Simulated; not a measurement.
Functionals compared on a constructed model of the (000-1) surface of wurtzite GaN, N-terminated, 2x2 Si adatom at H3 (bottom of the slab: 3 H on 4 bottom sites), in the program (plane waves, PAW). The structure was relaxed with PBE; the other rows are single points on it. Cutoff 420 eV (500 eV for r2SCAN).

Set-up: 44 atoms, 13.6 Å thick at the start with caps and adatoms (thin: gaps and levels are the slab's own); mesh 4x4x1; 0.025 eV smearing; dipole correction on; 8 atoms held, the rest relaxed; held to the start's symmetry, so lower structures may exist; spin-polarised, ending with about 1.0 μB a cell; orders that need a larger cell were not tried, no spin-orbit, no U. In PBE it is, or lies within 0.01 eV a 1x1 cell of, the lowest of the 2 structures of its composition computed so far; subsurface sites and larger cells were not tried. These notes are the PBE run's. r2SCAN: The program's check for a lower electronic state was not made.

```json
[
 {"functional": "PBE", "gap of the slab on its k-mesh (eV)": "0.56", "highest filled level below the top vacuum level (eV)": "5.40", "magnetic moment of the cell (μB)": "1.00", "rough cost of the single point": "–"},
 {"functional": "r2SCAN", "gap of the slab on its k-mesh (eV)": "1.11", "highest filled level below the top vacuum level (eV)": "5.70", "magnetic moment of the cell (μB)": "1.00", "rough cost of the single point": "about 15 core-minutes (a rough figure)"}
]
```

The program is an electronic-structure code.
